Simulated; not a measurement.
## (Ga,Si)(N,C): GaCNSi

A 16-atom cell of (Ga,Si)(N,C) started in the wurtzite structure, site fractions Ga 0.500, Si 0.500, N 0.500, C 0.500, short-range order -0.17 among the nearest mixed sites (0 is random, a negative value favours unlike neighbours), space group P1 at the end.

The mixing enthalpy is taken against the end members in the wurtzite type (which need not be the stable form of CSi), relaxed in the same cell and mesh.

All values below come from PBE (plane waves to 420 eV, PAW). No spin–orbit coupling; PBE gaps are too small against experiment. Its k-point mesh 3×4×4, Fermi–Dirac width 0.01 eV.

- volume per atom: 11.09 Å³
- C–Ga bonds (within 1.22 times the sum of covalent radii): 1.973 Å on average, from 1.920 to 2.009 (9)
- N–Si bonds (within 1.22 times the sum of covalent radii): 1.889 Å on average, from 1.755 to 1.961 (9)
- Ga–N bonds (within 1.22 times the sum of covalent radii): 2.049 Å on average, from 1.965 to 2.142 (7)
- C–Si bonds (within 1.22 times the sum of covalent radii): 1.830 Å on average, from 1.792 to 1.863 (7)
- mixing enthalpy per site of the first mixed sublattice: 196 meV
- departure of the mean lattice parameter from Vegard's line: under 0.15 %, inside the noise of the relaxations
- PBE gap over the mesh and listed points off it: 1.49 eV

```xyz
16
Lattice="6.3175 -0.0021 -0.0102 -0.0019 5.4397 -0.0218 -0.0084 -0.0206 5.1655" Properties=species:S:1:pos:R:3 pbc="T T T"
Ga    -0.0332     1.7965     0.0700
Si     3.1614     1.7660     0.0561
Si     1.5841     4.5494     0.0086
Si     4.7342     4.5619     0.0088
Ga     1.5937     0.8884     2.5447
Ga     4.7112     0.8790     2.5532
Ga     3.1564     3.6099     2.4739
Si     0.0020     3.6394     2.5015
N      0.0129     1.9442     2.0490
C      3.1412     1.7862     1.8482
C      1.4723     4.4799     1.8372
C      4.8412     4.4499     1.8337
N      1.6668     0.8199     4.6053
C      4.6445     0.8457     4.5605
N      3.1146     3.5926     4.6014
N      0.0275     3.7517     4.4120
```
